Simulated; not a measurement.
Base system: VO2 in the rutile structure (space group P4_2/mnm, No. 136; a = 4.5364 Å, c = 2.8019 Å; ferromagnetic). Axes: x, y, z lie along a, b, c of the conventional cell.

Level of theory: PBEsol (PAW; 420 eV plane waves; no spin-orbit coupling).

Before the change:

| Property | Value |
|---|---|
| Largest site moment | 0.79 μB |
| Pressure | 0.0 GPa |

Now apply this change: uniaxial strain ε_xx = +1.55 %, all other strain components held at zero; the atoms relax in the strained cell.

Task: Estimate the effect on the largest internal atomic displacement, energy relative to the base, largest site moment and pressure.

Result: The largest internal atomic displacement comes out as 0.020 Å; the energy grows by 2.3 meV/atom; the largest site moment is nearly the same (0.79 μB against 0.80 μB); the pressure (mean of the normal stresses, compression positive) goes from zero to -3.6 GPa.

The magnetic state is the one reached from the starting moments; the real material's order can differ, and small cells can't hold many antiferromagnetic ones. Without a gap, meshes like the base's 8×8×13 leave anisotropic stresses uncertain by several tenths of a GPa, and small strain energies with them. Stability against distortions was not tested. No Hubbard U is applied, and correlation can decide whether such a compound is a metal. The base started in P2_1/c and relaxed to P4_2/mnm at this level.
